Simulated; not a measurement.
**MgO: biaxial strain −2.50 %, plane normal [001], relaxed out of plane**

Consider MgO in the rock salt structure (space group Fm-3m, No. 225; a = 4.2537 Å). Axes: x, y, z lie along the cube axes.

Perturbation: compressive biaxial strain of 2.50 % in the plane normal to [001], as in epitaxy on a mismatched substrate; the out-of-plane cell vector and the atoms relax.

Calculations: PBE, without spin-orbit coupling. Γ-centred 13×13×13 mesh, Fermi–Dirac width 0.05 eV.

```json
[
 {"quantity": "volume per atom", "base": "9.62 Å³", "changed": "9.31 Å³", "shift": "-0.31 Å³"},
 {"quantity": "shortest interatomic distance", "base": "2.127 Å", "changed": "2.074 Å", "shift": "-0.053 Å"},
 {"quantity": "energy relative to the base (free energy F)", "base": "0 meV/atom", "changed": "+12 meV/atom", "shift": "+12 meV/atom"},
 {"quantity": "pressure (mean of the normal stresses, compression positive)", "base": "0.01 GPa", "changed": "5.81 GPa", "shift": "+5.805 GPa"},
 {"quantity": "band gap", "base": "4.46 eV", "changed": "4.71 eV", "shift": "+0.25 eV"},
 {"quantity": "gap character", "base": "direct at Γ", "changed": "direct at Γ", "shift": "–"},
 {"quantity": "electron mass", "base": "0.34 mₑ (at Γ)", "changed": "0.33 mₑ out of plane, 0.36 mₑ in plane (at Γ)", "shift": "–"},
 {"quantity": "hole mass", "base": "–", "changed": "0.37 mₑ out of plane, 2.2 mₑ in plane (at Γ)", "shift": "–"},
 {"quantity": "valence-band top at Γ (three highest levels, from the VBM)", "base": "0.00, 0.00, 0.00 eV", "changed": "0.00, -0.08, -0.08 eV", "shift": "–"},
 {"quantity": "out-of-plane strain", "base": "–", "changed": "+1.82 %", "shift": "–"},
 {"quantity": "ratio −ε⊥/ε∥", "base": "–", "changed": "0.73", "shift": "–"},
 {"quantity": "mean in-plane stress (compression positive)", "base": "–", "changed": "+8.7 GPa", "shift": "–"}
]
```

Final structure (turned so that z lies along the plane normal):

```
CELL_PARAMETERS angstrom
      2.93265     0.00000     0.00000
      0.00000     2.93265     0.00000
      1.46632    -1.46632     2.16557
ATOMIC_POSITIONS crystal
  Mg 0.00000 0.00000 0.00000
  O  0.50000 0.50000 0.00000
```

Masses are band curvatures over ±0.01 Å⁻¹ around the edge. Whether these cells are dynamically stable was not tested. k-point labels follow each cell's own Brillouin zone.
